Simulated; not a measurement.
Consider AgI in the rock salt structure (space group Fm-3m, No. 225; a = 6.031 Å; a model cell, its experimental status unchecked).

Perturbation: cell and atoms relaxed at a pressure of 10 GPa.

Levels (PAW): PBE-D3(BJ) (420 eV, spin-orbit coupling left out); HSE06 (420 eV, without spin-orbit coupling); PBE+SOC (420 eV, with spin-orbit coupling).

One geometry, relaxed with PBE-D3(BJ), under each level:

| level | band gap | lowest conduction level above the VBM at special points |
|---|---|---|
| PBE-D3(BJ) | 0.09 eV | X 0.09 eV; Γ 1.34 eV; K 1.79 eV |
| HSE06 | (withheld) | (withheld) |
| PBE+SOC | zero | – |

Question: Give the withheld HSE06 results.

Answer: 
- HSE06, band gap: 1.15 eV
- HSE06, lowest conduction level above the VBM at special points: X 1.15 eV; Γ 2.54 eV; K 2.85 eV

Single points use the geometry relaxed with PBE-D3(BJ). HSE06 was sampled on its mesh, a few special points and the semilocal edge points, so its gap is an upper bound. A case with no gap was solved on a k-mesh chosen for an insulator, which is coarse for it. Differences between runs with and without spin-orbit coupling are approximate. With I present, leaving out spin-orbit coupling can change the band edges. Load acts through the strain it causes; cell and atoms are relaxed under it. No phonon test of stability was made. No other phases were tried under pressure. The base started in Pnma and relaxed to Fm-3m at this level. This is not the structure that AgI has at room temperature and ambient pressure. A zero or small gap of AgI under pressure 10 GPa can be the functional's error rather than a property of the material.
